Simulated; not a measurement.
## Si on the 1x1 (111) surface of fcc Ag, one in a 1x1 cell, started at the site 'bridge Ag-Ag (span 2.9 Å)'

All values below come from PBE (plane waves to 420 eV, PAW).

Model: 5-atom slab, 7.1 Å thick at the start under the adsorbate (thin: gaps and levels are the slab's own), 12x12x1 mesh, Fermi-Dirac 0.1 eV, dipole correction, 2 atoms held, the rest relaxed; symmetry of the start imposed; spin-polarised, no spin-orbit, no U, no dispersion correction. The starting moment vanished. At the end it is bonded to 2 Ag. In PBE this state lies 0.03 eV over the lowest of the starts that converged ('hollow Ag-Ag-Ag over Ag at depth 4.7 Å').

| Property | Value |
|---|---|
| adsorption energy against bulk silicon, per atom (not a free atom) | 0.68 eV |
| work function of the top face | 4.68 eV |
| change of the work function | 0.24 eV |
| change of the step from the bottom to the top vacuum level, against the clean slab | 0.28 eV |
| energy released by relaxation | 0.014 eV |
| height of the binding atom over the mean of the host atoms within 0.3 Å of the top one | 226.1 pm |
| magnetic moment of the cell | 0.00 μB |
| distance from the binding atom to the nearest periodic image of each host atom in the cell (closest three) | Ag at 2.69 Å, Ag at 4.74 Å, Ag at 7.10 Å |
| largest move of a host atom | 0.05 Å |
| cost | about 7 core-minutes (a rough figure) |

A negative adsorption energy means that the adsorbate is more stable on the surface than in its reference.
